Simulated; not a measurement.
# ZnS: response to strain

Consider ZnS in the zinc blende structure (space group F-43m, No. 216).

```
ZnS
1.0
    0.00000     2.72172     2.72172
    2.72172     0.00000     2.72172
    2.72172     2.72172     0.00000
Zn S
1 1
Direct
  0.00000   0.00000   0.00000
  0.25000   0.25000   0.25000
```

Cartesian axes are those of the cell as printed.

Strains are applied to the cell and any free atomic positions relax; under biaxial strain the out-of-plane vector relaxes too.

Method: PBE (PAW; 420 eV plane waves; no spin-orbit coupling).

| biaxial strain, plane normal [111], relaxed out of plane (%) | out-of-plane strain (%) |
|---|---|
| 0 | 0.00 |
| 0.42 | -0.24 |
| 0.83 | -0.48 |
| 1.25 | -0.72 |
| 1.67 | -0.96 |
| 2.08 | ? |
| 2.5 | -1.42 |

Q: Fit ε⊥ = −νε + γε² (strains in %) to the rows shown and predict the withheld row.

A: Least squares on the printed values gives ν = 0.58 (the biaxial Poisson response) and γ = 0.006 (largest residual 0.00 %); this predicts -1.19 %, and the run gives -1.18 %, in agreement.

No phonon test of stability was made.
